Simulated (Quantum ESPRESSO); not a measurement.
# σyy against uniaxial strain in zinc-blende SiC (space group 216): C12 (Quantum ESPRESSO, LDA)

```
SiC
1.0
    0.00000     2.16448     2.16448
    2.13201     0.00000     2.16448
    2.13201     2.16448     0.00000
Si C
1 1
Direct
  0.00000   0.00000   0.00000
  0.75000   0.75000   0.75000
```

Method of the run: LDA (PZ), GBRV 1.5 ultrasoft (LDA) pseudopotentials (plane waves; Quantum ESPRESSO 7.5). Settings: ecutwfc = 52 Ry; ecutrho = 260 Ry; occupations = smearing; smearing = fermi-dirac; degauss = 0.000734986 Ry; potentials = {Si: si_lda_v1.uspp.F.UPF, C: c_lda_v1.2.uspp.F.UPF}; K_POINTS = automatic 14 14 14 0 0 0; conv_thr = 1e-10 Ry; mixing_beta = 0.3. The cell above is the first row's. The rows stretch one cube axis (x) by the strain ε and hold the other two. Stress is positive in tension. In all rows fractional positions and the k mesh are held.

| ε (%) | σyy (GPa) |
|---|---|
| -1.5 | ? |
| -1.0 | -1.45 |
| -0.5 | -0.70 |
| 0.0 | 0.03 |
| 0.5 | 0.72 |
| 1.0 | 1.39 |
| 1.5 | 2.02 |
| 2.0 | 2.63 |

Fit σyy of the 7 rows that show it with a parabola. Least squares gives σyy = 0.027 + 1.4190·ε - 0.0590·ε². Residuals (row less fit): 0.001, -0.003, 0.003, -0.002, 0.003, -0.003, 0.001; standard error 0.003 (degrees of freedom: 4). The slope at ε = 0, 1.4190 GPa per cent, gives C12 ≈ 100 × 1.4190 = 142 GPa, for the static lattice.

Problem. What does the fit predict for σyy at ε = -1.5, and how far is the calculated value from it?

Solution. σyy = 0.027 + 1.4190 × (-1.5) - 0.0590 × (-1.5)² = -2.234 GPa. The calculation gives -2.24 GPa, 0.006 GPa below the prediction (0.1 % of the range of σyy in the table). The row lies outside the fitted rows, so this is an extrapolation. From the scatter of the fitted rows alone, a prediction at this place has a standard error of 0.006 GPa, so the miss is 1.0 times that.

Carrying the step between the two nearest rows on in a straight line would have given -2.20, off by 0.04; series whose last step already gives the withheld value aren't shown. The reference cell has the volume at which an earlier scan in this program and functional put its minimum by a fit. This is the 3C polytype. The runs keep the symmetry of the cell, so they don't test it for distortions. The unstrained cell stands at a pressure of -0.03 GPa, and the constants belong to that pressure. By symmetry this strain leaves no force on the atoms; the largest in the rows is 0.000 eV/Å. Cutoffs and mesh are single choices, not tested for convergence of this quantity. Series with a scatter that would blur these digits, or in which a gap closes, are not shown. Strain series were run only where this level's volume lies within 10 % of a first guess from the measured size.
